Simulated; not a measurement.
**Report: zincblende AlAs (F-43m), hydrostatic pressure**

Cell and atoms are relaxed with r2SCAN to each stress (compression positive); bands and masses by r2SCAN with spin-orbit coupling, rigid bands (plane waves, PAW).

AlAs has the cubic space group F-43m (No. 216), the zinc blende structure, Pearson symbol cF8. Conventional cell: a = b = c = 5.678 Å, α = β = γ = 90.00°. Al on 4a is surrounded by 4 As at 2.459 Å (tetrahedral). As on 4c is coordinated by 4 Al at 2.459 Å (tetrahedral). (Neighbours: up to the widest gap in distance over summed covalent radii, below 1.35, at either atom; cation-cation and far metal-metal contacts left out.)
(The calculation used a cell of 2 atoms; values per cell refer to that cell.)

```tsv
stress (GPa)	ln(V/V₀) (%)	gap (eV)	mean mₑ*
-2.00	2.80	1.761	0.34
0	0	1.719	0.33
2.00	-2.49	1.681	0.33
5.00	-5.82	1.625	0.32
10.00	-10.55	1.539	0.31
```

 Masses are conductivity masses at 300 K in electron masses, harmonic means over x, y and z.

Problem. Estimate the bulk modulus from the two loads next to zero.

Solution. B ≈ −Δp/Δln V = 4.00 GPa/5.29 % = 76 GPa (r2SCAN), a mean over this interval.

Problem. How fast does the gap move on either side of zero load?

Solution. Under tension, (1.761 − 1.719) eV over -2.00 GPa = -21 meV/GPa, or about 1.5 eV per unit ln V; under compression, (1.625 − 1.719) eV over 5.00 GPa = -19 meV/GPa, or about 1.6 eV per unit ln V. The two slopes part by 2 meV/GPa; gaps are resolved to about 0.01 eV, which allows 7 meV/GPa, so these rows don't tell them apart.

Masses are those of dilute carriers in rigid bands with one relaxation time, without polarons. Third decimals of gaps are kept for the arithmetic. Every relaxation keeps the zincblende phase (space group F-43m under this load), so a transition, a distortion that breaks the symmetry or fracture can't show.
